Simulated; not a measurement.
Consider this model of amorphous hafnia (Hf₂₈O₅₅).

```xyz
83
Lattice="10.1512 -0.0469 -0.1193 -0.0469 10.0995 0.1334 -0.1193 0.1334 9.9989" Properties=species:S:1:pos:R:3 pbc="T T T"
Hf     8.6292     0.7675     9.2662
Hf     2.9114     7.8529     7.6045
Hf     3.6298     2.7453     0.7268
Hf     1.5171     5.9743     2.1810
Hf     0.5889     5.6757     5.5233
Hf     1.7365     9.3732     0.5009
Hf     5.7263     1.8635     3.2690
Hf     0.9031     2.8967     7.5110
Hf     3.7512     6.3088     4.8047
Hf     1.8436     2.7789     3.6420
Hf     3.9684     4.0907     7.8445
Hf     4.5027     6.4643     0.2003
Hf     6.5424     4.7434     5.8678
Hf     6.5678     3.3409     9.5380
Hf     9.8314     3.4568     0.7469
Hf     7.1887     1.3431     6.2965
Hf     6.4148     8.2785     7.1586
Hf     1.4969     9.0579     3.8333
Hf     3.7747     0.9396     5.9042
Hf     7.0534     5.5275     2.6181
Hf     9.5528     6.2205     8.6508
Hf     5.4458     8.6723     3.4497
Hf     8.4529     7.5821     4.6633
Hf     7.2094     8.1466     0.6491
Hf     4.5953    10.1495     9.2842
Hf     8.8726     0.4669     2.5460
Hf     0.0992     9.3202     7.1711
Hf     8.7461     3.3533     4.1261
O      8.7593     4.4291     2.2809
O      3.3136     0.6707     0.5088
O      6.4793     6.0415     0.8041
O      4.5219     7.7132     6.2262
O      5.2380     8.2552     1.4235
O      1.5081     7.9093     1.7853
O      2.2677     6.3444     6.2436
O      7.7707     7.4514     2.6601
O      7.4163     2.0184     8.2056
O      2.8396     2.6799     6.5579
O      6.6389    10.0287     9.6938
O      3.3903     5.9001     1.7211
O      0.1491     4.8600     7.4500
O      6.7508     0.0697     2.4979
O      1.6722     3.5480     1.6709
O      8.8498     9.3520     1.0397
O      7.9590     3.2844     6.0468
O      0.4078     5.5593     0.5004
O      2.2022     0.9624     4.4669
O      6.5705     3.8422     3.7616
O      0.4673     6.9962     3.9172
O      5.4507     2.1714     5.4938
O      1.0650     0.2175     2.1227
O      7.1291     6.5542     6.4404
O      8.1422     9.6964     7.2155
O      0.1242     1.2419     6.7363
O      9.5429     9.3213     4.1776
O      6.8524     8.7482     5.0329
O      0.4583     3.5961     5.1818
O      5.7611     2.5006     1.3202
O      7.8147     1.5067     4.1893
O      4.5032     4.7772     5.8783
O      2.3473     3.3951     8.9817
O      3.4809     6.0470     8.4378
O      4.6765     0.2522     4.0703
O      8.3691     1.9060     0.8746
O      4.7328     2.1765     8.8778
O      0.2335     9.9943     9.1312
O      3.3457     8.0656     3.7583
O      3.7586     2.6174     2.8781
O      1.6949     8.9288     5.9841
O      9.6270     7.2975     6.3317
O      8.4605     5.4601     4.5768
O      5.5829     0.1336     6.9789
O      5.2665     8.0384     8.8221
O      5.6233     6.4300     3.8857
O      8.0455     7.5359     8.9670
O      4.6411     4.4494     9.9221
O      3.1620     9.9772     7.7891
O      8.3095     4.5196     9.4868
O     10.0108     2.2353     2.8959
O     -0.0778     2.4429     9.2535
O      0.9652     7.7244     8.5075
O      2.1689     5.0049     3.9925
O      6.0441     4.2934     7.7930
```

The numbers are results of PBE, scalar-relativistic without spin-orbit coupling (plane waves to 420 eV, PAW), not measurements. The usual formal charges leave 2 electrons over, so the level spacing at the Fermi energy parts defect or band states and needn't be the band gap.

The cell was melted and quenched by ab initio molecular dynamics and then relaxed. The hot cell started wider than the set density and was brought back towards it in steps. It is a model cell: composition and starting density were chosen by hand, and all elements were melted together. No dispersion term was used. Its density started from a set value of 9.45 and ended at 9.52 g/cm³. Cooling (nominally 310 K/ps over its main leg) ran many orders faster than in experiment, which tends to leave more defects and strain. Values belong to this one cell and scatter from quench to quench. Volume and shape were free in the relaxation.

Neighbours within Hf-Hf 3.34 Å, Hf-O 2.66 Å, O-O 1.58 Å count as bonded. Two cations that share two anions don't count as bonded, nor two that share one unless they lie closer than Hf-Hf 3.25 Å.

Task: Give the coordination numbers, mean bond lengths and angles.

Result: 
The mean coordination of Hf by anions comes out as 6.43 (1 with 4, 13 with 6, 14 with 7) and the mean coordination of O comes out as 3.27 (2 with 2, 38 with 3, 13 with 4, 2 with 5). The mean Hf-O bond comes out as 2.161 Å (spread 0.133 Å, 180 counted), the bond angle at Hf is mean 101.9°, spread 28.9° and the bond angle at O comes out as mean 112.6°, spread 18.4°.

Task: List the pairs of like atoms that count as bonded by the rules above.

Result: There are none by these rules.
